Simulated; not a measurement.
Start of a relaxation of Rh-slab on SiC(0001), H below, bare-slab (a run towards one local minimum of the spacing) (layers strained to one cell):

```yaml
crystal:
  lattice:
    - [5.37145, 0.00000, 0.00000]
    - [-2.68573, 4.65182, 0.00000]
    - [0.00000, 0.00000, 33.61500]
  atoms:
    - { symbol: C, position: [0.33333, 0.33333, 0.30046] }
    - { symbol: C, position: [0.66667, 0.00000, 0.30046] }
    - { symbol: C, position: [0.00000, 0.66667, 0.30046] }
    - { symbol: Si, position: [0.33333, 0.00000, 0.31951] }
    - { symbol: Si, position: [0.66667, 0.66667, 0.31951] }
    - { symbol: Si, position: [0.00000, 0.33333, 0.31951] }
    - { symbol: C, position: [0.33333, 0.00000, 0.37573] }
    - { symbol: C, position: [0.66667, 0.66667, 0.37573] }
    - { symbol: C, position: [0.00000, 0.33333, 0.37573] }
    - { symbol: Si, position: [0.00000, 0.00000, 0.39478] }
    - { symbol: Si, position: [0.33333, 0.66667, 0.39478] }
    - { symbol: Si, position: [0.66667, 0.33333, 0.39478] }
    - { symbol: C, position: [0.00000, 0.00000, 0.45100] }
    - { symbol: C, position: [0.33333, 0.66667, 0.45100] }
    - { symbol: C, position: [0.66667, 0.33333, 0.45100] }
    - { symbol: Si, position: [0.33333, 0.33333, 0.47005] }
    - { symbol: Si, position: [0.66667, 0.00000, 0.47005] }
    - { symbol: Si, position: [0.00000, 0.66667, 0.47005] }
    - { symbol: H, position: [0.33333, 0.33333, 0.26774] }
    - { symbol: H, position: [0.66667, 0.00000, 0.26774] }
    - { symbol: H, position: [0.00000, 0.66667, 0.26774] }
    - { symbol: Rh, position: [0.16667, 0.33333, 0.53699] }
    - { symbol: Rh, position: [0.16667, 0.83333, 0.53699] }
    - { symbol: Rh, position: [0.66667, 0.33333, 0.53699] }
    - { symbol: Rh, position: [0.66667, 0.83333, 0.53699] }
    - { symbol: Rh, position: [0.33333, 0.66667, 0.60208] }
    - { symbol: Rh, position: [0.33333, 0.16667, 0.60208] }
    - { symbol: Rh, position: [0.83333, 0.66667, 0.60208] }
    - { symbol: Rh, position: [0.83333, 0.16667, 0.60208] }
    - { symbol: Rh, position: [0.50000, 0.50000, 0.66718] }
    - { symbol: Rh, position: [0.50000, 0.00000, 0.66718] }
    - { symbol: Rh, position: [0.00000, 0.50000, 0.66718] }
    - { symbol: Rh, position: [0.00000, 0.00000, 0.66718] }
    - { symbol: Rh, position: [0.16667, 0.33333, 0.73227] }
    - { symbol: Rh, position: [0.16667, 0.83333, 0.73227] }
    - { symbol: Rh, position: [0.66667, 0.33333, 0.73227] }
    - { symbol: Rh, position: [0.66667, 0.83333, 0.73227] }
```

Method: PBE+D3(BJ) (plane waves to 420 eV, PAW). Spin–orbit coupling is left out. Its k-point mesh 7×7×1, Fermi–Dirac width 0.05 eV. A dipole correction is on.

Held fixed: the whole cell; x and y of atoms 30, 31, 32, 33, 34, 35, 36, 37 are held; free forces relaxed under 0.02 eV/Å.

### Question
What does it relax into, and how much energy is released?

### Answer
The energy falls by 0.262 eV, and the end has space group P3, which the start had and the run cannot lower; the largest move of an atom within the cell is 0.204 Å (Rh24).

```yaml
crystal:
  lattice:
    - [5.37145, 0.00000, 0.00000]
    - [-2.68573, 4.65182, 0.00000]
    - [0.00000, 0.00000, 33.61500]
  atoms:
    - { symbol: C, position: [0.33264, 0.33334, 0.30313] }
    - { symbol: C, position: [0.66666, 0.99931, 0.30313] }
    - { symbol: C, position: [0.00069, 0.66736, 0.30313] }
    - { symbol: Si, position: [0.33461, 0.00129, 0.32074] }
    - { symbol: Si, position: [0.66668, 0.66539, 0.32074] }
    - { symbol: Si, position: [0.99871, 0.33332, 0.32074] }
    - { symbol: C, position: [0.33523, 0.00193, 0.37688] }
    - { symbol: C, position: [0.66670, 0.66477, 0.37688] }
    - { symbol: C, position: [0.99807, 0.33330, 0.37688] }
    - { symbol: Si, position: [0.00000, 0.00000, 0.39490] }
    - { symbol: Si, position: [0.33333, 0.66667, 0.39485] }
    - { symbol: Si, position: [0.66667, 0.33333, 0.39639] }
    - { symbol: C, position: [0.00000, 0.00000, 0.45018] }
    - { symbol: C, position: [0.33333, 0.66667, 0.45010] }
    - { symbol: C, position: [0.66667, 0.33333, 0.45439] }
    - { symbol: Si, position: [0.32374, 0.33348, 0.47091] }
    - { symbol: Si, position: [0.66652, 0.99026, 0.47091] }
    - { symbol: Si, position: [0.00974, 0.67626, 0.47091] }
    - { symbol: H, position: [0.33099, 0.33335, 0.27024] }
    - { symbol: H, position: [0.66665, 0.99764, 0.27024] }
    - { symbol: H, position: [0.00236, 0.66901, 0.27024] }
    - { symbol: Rh, position: [0.16864, 0.33412, 0.53646] }
    - { symbol: Rh, position: [0.16547, 0.83136, 0.53646] }
    - { symbol: Rh, position: [0.66667, 0.33333, 0.53092] }
    - { symbol: Rh, position: [0.66588, 0.83453, 0.53646] }
    - { symbol: Rh, position: [0.33333, 0.66667, 0.60186] }
    - { symbol: Rh, position: [0.33605, 0.16993, 0.60081] }
    - { symbol: Rh, position: [0.83388, 0.66395, 0.60081] }
    - { symbol: Rh, position: [0.83007, 0.16612, 0.60081] }
    - { symbol: Rh, position: [0.50000, 0.50000, 0.66571] }
    - { symbol: Rh, position: [0.50000, 0.00000, 0.66571] }
    - { symbol: Rh, position: [0.00000, 0.50000, 0.66571] }
    - { symbol: Rh, position: [0.00000, 0.00000, 0.66473] }
    - { symbol: Rh, position: [0.16667, 0.33333, 0.72965] }
    - { symbol: Rh, position: [0.16667, 0.83333, 0.72965] }
    - { symbol: Rh, position: [0.66667, 0.33333, 0.72998] }
    - { symbol: Rh, position: [0.66667, 0.83333, 0.72965] }
```
